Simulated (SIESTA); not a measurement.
# Input and output of a self-consistent single point for BaC2S2N2 (C2/c, 14 atoms in the cell) (SIESTA)

Level of theory: SIESTA with GGA PBEsol, numerical atomic orbitals DZP, PseudoDojo PBEsol standard norm-conserving potentials (rewritten from UPF to PSML).

This input was run:

```
# files in the folder: Ba.psml C.psml S.psml N.psml (PseudoDojo PBEsol standard)
SystemName  BaC2(SN)2
SystemLabel bac2(sn)2

NumberOfAtoms                14
NumberOfSpecies              4
%block ChemicalSpeciesLabel
  1 56 Ba
  2 6 C
  3 16 S
  4 7 N
%endblock ChemicalSpeciesLabel
LatticeConstant              1.0 Ang
%block LatticeVectors
     5.295367000   -3.351018000    0.000000000
     5.295367000    3.351018000    0.000000000
    -0.300987000    0.000000000    8.589048000
%endblock LatticeVectors
AtomicCoordinatesFormat      Fractional
%block AtomicCoordinatesAndAtomicSpecies
     0.101270000    0.898730000    0.750000000  1
     0.898730000    0.101270000    0.250000000  1
     0.236420000    0.519500000    0.394970000  2
     0.763580000    0.480500000    0.605030000  2
     0.480500000    0.763580000    0.105030000  2
     0.519500000    0.236420000    0.894970000  2
     0.658030000    0.745430000    0.672420000  3
     0.341970000    0.254570000    0.327580000  3
     0.254570000    0.341970000    0.827580000  3
     0.745430000    0.658030000    0.172420000  3
     0.156920000    0.714300000    0.443180000  4
     0.843080000    0.285700000    0.556820000  4
     0.285700000    0.843080000    0.056820000  4
     0.714300000    0.156920000    0.943180000  4
%endblock AtomicCoordinatesAndAtomicSpecies

XC.functional                GGA
XC.authors                   PBEsol
PAO.BasisSize                DZP
PAO.EnergyShift              0.01 Ry
MeshCutoff                   300 Ry
%block kgrid.MonkhorstPack
    3   0   0  0.0
    0   3   0  0.0
    0   0   2  0.0
%endblock kgrid.MonkhorstPack
OccupationFunction           FD
ElectronicTemperature        10 K

MaxSCFIterations             150
SCF.Mixer.Method             Pulay
SCF.Mixer.Weight             0.2
SCF.Mixer.History            6
SCF.DM.Tolerance             1.0E-05
Diag.ParallelOverK           true
WriteForces                  true
```

The program printed (abridged):

```
reinit: Reading from file input.fdf

reinit: System Name: BaC2(SN)2
reinit: System Label: bac2(sn)2

coor:   Atomic-coordinates input format  =     Fractional

siesta: Atomic coordinates (Bohr) and species
siesta:      9.58021   5.04992  12.17321  1        1
siesta:      9.86460  -5.04992   4.05774  1        2
siesta:      7.33968   1.79261   6.41074  2        3
siesta:     12.10512  -1.79261   9.82021  2        4
siesta:     12.38951   1.79261   1.70474  2        5
siesta:      7.05529  -1.79261  14.52621  2        6
siesta:     13.66167   0.55346  10.91401  3        7
siesta:      5.78313  -0.55346   5.31693  3        8
siesta:      5.49874   0.55346  13.43241  3        9
siesta:     13.94606  -0.55346   2.79854  3       10
siesta:      8.46605   3.52961   7.19323  4       11
siesta:     10.97876  -3.52961   9.03772  4       12
siesta:     11.26315   3.52961   0.92224  4       13
siesta:      8.18165  -3.52961  15.30871  4       14

siesta: System type = bulk

initatomlists: Number of atoms, orbitals, and projectors:     14   174   172

siesta: ******************** Simulation parameters ****************************
redata: Spin configuration                          = none
redata: Time-Reversal Symmetry                      = T
redata: Number of Atomic Species                    =        4
redata: Mesh Cutoff                                 =   300.0000 Ry
redata: Net charge of the system                    =     0.0000 |e|
redata: Min. number of SCF Iter                     =        0
redata: Max. number of SCF Iter                     =      150
redata: SCF convergence failure will abort job
redata: SCF mix quantity                            = Hamiltonian
redata: Mix DM or H after convergence               =   F
redata: Recompute H after scf cycle                 =   F
redata: Mix DM in first SCF step                    =   T
redata: No kicks to SCF
   [... lines left out ...]
diag: Parallel distribution                         =     1 x     1
diag: Used triangular part                          = Lower
diag: Absolute tolerance                            =  0.100E-15
diag: Orthogonalization factor                      =  0.100E-05
diag: Memory factor                                 =  1.0000

superc: Internal auxiliary supercell:     5 x     5 x     3  =      75
superc: Number of atoms, orbitals, and projectors:   1050  13050  12900

                        Single-point calculation

superc: Internal auxiliary supercell:     5 x     5 x     3  =      75
superc: Number of atoms, orbitals, and projectors:   1050  13050  12900

outcell: Unit cell vectors (Ang):
        5.295367   -3.351018    0.000000
        5.295367    3.351018    0.000000
       -0.300987    0.000000    8.589048

outcell: Cell vector modules (Ang)   :    6.266597    6.266597    8.594320
outcell: Cell angles (23,13,12) (deg):     91.6958     91.6958     64.6530
outcell: Cell volume (Ang**3)        :    304.8231
new_DM -- step:     1
Initializing Density Matrix...

Attempting to read DM from file... Failed...
DM filled with atomic data:

InitMesh: MESH = 60 x 60 x 90 = 324000
InitMesh: Mesh cutoff (required, used) =   300.000   303.457 Ry

stepf: Fermi-Dirac step function
        iscf     Eharris(eV)        E_KS(eV)     FreeEng(eV)     dDmax    Ef(eV) dHmax(eV)
   scf:    1    -4482.639177    -4489.103853    -4489.103853  1.728354 -3.339874  9.224415
   scf:    2    -4501.283738    -4497.181193    -4497.181193  0.092119 -3.510991  2.590337
   scf:    3    -4498.077738    -4497.771975    -4497.771975  0.045293 -3.838570  1.271278
   scf:    4    -4498.007272    -4497.915919    -4497.915919  0.059986 -4.299954  0.239102
   scf:    5    -4497.894284    -4497.914665    -4497.914665  0.011287 -4.414299  0.254643
   scf:    6    -4497.930916    -4497.924402    -4497.924402  0.005260 -4.424302  0.089589
   scf:    7    -4497.926822    -4497.926358    -4497.926358  0.002441 -4.445707  0.010446
   scf:    8    -4497.926410    -4497.926392    -4497.926392  0.000547 -4.443780  0.002366
   scf:    9    -4497.926394    -4497.926393    -4497.926393  0.000094 -4.443871  0.001665
   scf:   10    -4497.926394    -4497.926393    -4497.926393  0.000069 -4.443613  0.001133
   scf:   11    -4497.926394    -4497.926394    -4497.926394  0.000087 -4.442974  0.000170
   scf:   12    -4497.926394    -4497.926394    -4497.926394  0.000011 -4.442898  0.000110
   scf:   13    -4497.926394    -4497.926394    -4497.926394  0.000008 -4.442862  0.000046
SCF Convergence by DM+H criterion
max |DM_out - DM_in|         :     0.0000080479
max |H_out - H_in|      (eV) :     0.0000463886
SCF cycle converged after 13 iterations

Using DM_out to compute the final energy and forces

siesta: E_KS(eV) =            -4497.9264

siesta: E_KS - E_eggbox =     -4497.9264

siesta: Atomic forces (eV/Ang):
     1    0.000000   -0.062063   -0.000000
     2   -0.000000    0.062063   -0.000000
     3   -1.227641   -1.899707   -0.831213
     4    1.227641    1.899707    0.831213
     5    1.227641   -1.899707    0.831213
     6   -1.227641    1.899707   -0.831213
     7    1.106970    1.611070    0.746084
     8   -1.106970   -1.611070   -0.746084
     9   -1.106970    1.611070   -0.746084
    10    1.106970   -1.611070    0.746084
    11    2.244022    3.467900    1.558502
    12   -2.244022   -3.467900   -1.558502
    13   -2.244022    3.467900   -1.558502
    14    2.244022   -3.467900    1.558502
   Tot   -0.000000   -0.000000    0.000000
   Max    3.467900
   Res    1.681193    sqrt( Sum f_i^2 / 3N )
   Max    3.467900    constrained

Stress tensor Voigt[x,y,z,yz,xz,xy] (kbar):      -33.73      -96.14      -10.36        0.00      -33.03        0.00
(Free)E + p*V (eV/cell)    -4489.0338
Target enthalpy (eV/cell)    -4497.9264

siesta: Program's energy decomposition (eV):
siesta: Ebs     =     -1136.809152
siesta: Eions   =      7580.352373
siesta: Ena     =      2087.830732
siesta: Ekin    =      1972.140668
siesta: Enl     =       263.700678
siesta: Eso     =         0.000000
siesta: Edftu   =         0.000000
siesta: DEna    =         7.922102
siesta: DUscf   =         3.663692
siesta: DUext   =         0.000000
siesta: Ex      =     -1139.014977
siesta: Ec      =      -113.816915
siesta: Exc     =     -1252.831893
siesta: Eharris =     -4497.926394
siesta: Etot    =     -4497.926394
siesta: FreeEng =     -4497.926394

siesta: Atomic forces (eV/Ang):
siesta:      1    0.000000   -0.062063   -0.000000
siesta:      2   -0.000000    0.062063   -0.000000
siesta:      3   -1.227641   -1.899707   -0.831213
siesta:      4    1.227641    1.899707    0.831213
siesta:      5    1.227641   -1.899707    0.831213
siesta:      6   -1.227641    1.899707   -0.831213
siesta:      7    1.106970    1.611070    0.746084
siesta:      8   -1.106970   -1.611070   -0.746084
siesta:      9   -1.106970    1.611070   -0.746084
siesta:     10    1.106970   -1.611070    0.746084
siesta:     11    2.244022    3.467900    1.558502
siesta:     12   -2.244022   -3.467900   -1.558502
siesta:     13   -2.244022    3.467900   -1.558502
siesta:     14    2.244022   -3.467900    1.558502
siesta: ----------------------------------------
siesta:    Tot   -0.000000   -0.000000    0.000000

siesta: Stress tensor (static) (eV/Ang**3):
siesta:    -0.021050    0.000000   -0.020614
siesta:     0.000000   -0.060003   -0.000000
siesta:    -0.020614    0.000000   -0.006466

siesta: Cell volume =        304.823083 Ang**3

siesta: Pressure (static):
siesta:                Solid            Molecule  Units
siesta:           0.00031773         -0.00008665  Ry/Bohr**3
siesta:           0.02917303         -0.00795593  eV/Ang**3
siesta:          46.74034983        -12.74680988  kBar
```

The run converged in 13 iterations.

The starting cell comes from a database of computed structures (which also holds hypothetical and non-ambient phases and stackings), without a prior relaxation at this level. Its lattice was rescaled by a random factor within 2.5 % of one. Values carry the incompleteness of an atom-centred basis. With a pressure of about 5 GPa the cell is away from its equilibrium volume at this level. Forces in this geometry exceed 1 eV/Å.

Cost on one core of a shared machine: roughly 50 s.
